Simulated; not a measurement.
## YB2 (model structure, started from the MoSi2 type, I4/mmm, No. 139, 3 atoms in the cell): properties by level of theory

| level (code) | lattice parameter a (Å) | lattice parameter c (Å) | cohesive energy (eV/atom) |
|---|---|---|---|
| LDA | 3.651 | 6.568 | … |
| PBE | 3.735 | … | … |

Question: Some entries are withheld; supply them.

Answer: 
- LDA, cohesive energy (eV/atom): 6.02
- PBE, lattice parameter c (Å): 6.708
- PBE, cohesive energy (eV/atom): 5.21

The program's density-functional and Hartree–Fock values are scalar-relativistic unless marked +SOC, with PAW data made under PBE.

Free atoms are spin-polarised, in the lowest state found; at levels without +SOC their spin–orbit coupling is left out.

A model structure was made by putting elements into a prototype or built by hand; it is no filed structure, need not be a known phase, and can be a saddle point held by its symmetry.
